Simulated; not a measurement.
Checking a run of the unnamed code on BaMg₆V (P1, 8 atoms in the cell). The aim is a self-consistent single point with DFT, PBEsol, plane waves, PAW files made with PBE.

Cell that was meant: a = 5.2832 Å, b = 6.7542 Å, c = 6.7542 Å, α = 60.18°, β = 90.00°, γ = 90.00°.

Part of the input:

Unnamed-code input:
```yaml
    - { symbol: Mg, position: [-0.00467200, 0.15714700, 0.15534800] }
    - { symbol: V, position: [0.50110200, 0.83258500, 0.84127200], spin: 2.0 }
basis:
  ecutwfc: 50
kpoints:
  mp_grid:
    grid: [3, 3, 3]
```

The program printed (abridged):

```
   [... lines left out ...]
PAW frozen core: V, regenerated for the run's functional, and the local potential with it
Initial density: superposition of atomic densities (chi_scale 0.1, normalization cell, long waves kept (reshape's long-wave potential 0.00 eV rms))
Starting moments: Σ|m| = 2 μB on 1 of 8 sites
Initial wavefunctions: pseudopotential atomic-orbital guess
Eigensolver: davidson
Functional: x = pbesol(κ = 0.804, μ = 0.12345679012345678), c = pbesol(β = 0.046)
SCF iter   1: F=—  HF=-17957.918761 eV  |F-HF|=—  |Δ(HF+E_count)|=         —  Δρ=6.63e-1 (↑6.63e-1 ↓6.45e-1)  dr2=2.92e3  dr2_m=2.52e0  M=0.171 μB ∫|m|=0.349 μB  β_m=0.30  ethr=3.10e-3  ⟨swp⟩=1.0  Hψ=4676  notcnv=0
Mixer restart at iter 1: flushing history
all-band conjugate gradients solve this SCF's bands
preconditioner: auto → none
   [... lines left out ...]
SCF iter  23: F=—  HF=-15328.816865 eV  |F-HF|=—  |Δ(HF+E_count)|=   1.79e-9  Δρ=3.17e-7 (↑3.17e-7 ↓3.14e-7)  dr2=4.03e-10  dr2_m=1.69e-10  M=-0.000 μB ∫|m|=0.000 μB  β_m=0.55  ethr=1.79e-12  ⟨swp⟩=8.2  Hψ=5402  notcnv=0
SCF iter  24: F=-15328.816865 eV  HF=-15328.816865 eV  |F-HF|=1.13e-10  |Δ(HF+E_count)|=  3.67e-10  Δρ=1.73e-7 (↑1.70e-7 ↓1.73e-7)  dr2=2.81e-11  dr2_m=5.43e-11  M=-0.000 μB ∫|m|=0.000 μB  ethr=1.00e-12  ⟨swp⟩=2.0  Hψ=1999  notcnv=0
SCF 1 converged in 24 iterations: F = -15328.816865 eV  dr2 = 2.81e-11
WARN: the starting moments were not kept: the SCF closed with an absolute magnetisation of 2.5e-5 μB, where they sum to 2 μB in size (1 site) …
   [... lines left out ...]
Absolute magnetization: 0.0000 μB (∫|ρ↑−ρ↓|, with the PAW one-centre terms)
Free energy (F): -15328.816865 eV
Fermi energy:    8.489095 eV
   [... lines left out ...]
  atom   8  V     -1.82119906    -1.16262623     7.21077084
--- Stress (GPa, compression-positive) ---
     -257.610864      -0.170315       4.284692
       -0.170315    -198.390327       0.240278
        4.284692       0.240278    -188.156775
  P = ⅓ Tr σ = -214.7193 GPa (-2147.193 kbar)
  The stress holds the Pulay correction. Without it, at fixed plane waves, as pw.x and ABINIT print it: P = -1849.8666 GPa
```

Is this run sound? If not, what is wrong?

The run is not sound. The fault is this: a cutoff meant in Ry typed as a bare number, read as eV. A bare number is read in the key's own unit, and eV, Ry (13.6 eV) and Ha (27.2 eV) lie far apart, so the setting ends up far from the one that was meant. To fix it, convert the value to the unit that the key expects. The run converged in 24 iterations without an error; against the sound input the free energy goes up by 611 eV/atom, the pressure goes from -1.14 to -214.7 GPa, the largest force goes from 0.171 to 11.98 eV/Å and the size of the net moment goes from 0.45 to 0.00 μB/atom. At a fixed set of plane waves, without the program's Pulay estimate, the pressure is -1849.87 GPa against -1.15 GPa.

An input that runs soundly differs in these lines (not the only fix: 420 eV is a cutoff that serves here, not 50 Ry converted, which would be higher; some lines may just follow from the change or write a value another way):
```diff
-  ecutwfc: 50
+  ecutwfc: 420.0
```

With that input, the run converged in 13 iterations: free energy E − TS (on the zero of these files) -20217.8730 eV; Fermi level (on the code's own zero) 6.34 eV; pressure -1.14 GPa; largest force (vector length) 0.171 eV/Å; size of the cell's spin moment 3.61 μB (DFT, PBEsol, plane waves, PAW files made with PBE).

On the sound input: the starting cell comes from a database of computed structures (which also holds hypothetical and non-ambient phases and stackings), without a prior relaxation at this level. Its atoms were displaced at random from the sites of space group no. 38. With one magnetic atom in the cell only a parallel order is possible. The unnamed code's pressure includes its estimate of the finite-basis (Pulay) stress. Without a gap this mesh is coarse (it stands for a supercell whose shortest vector is 16 Å).
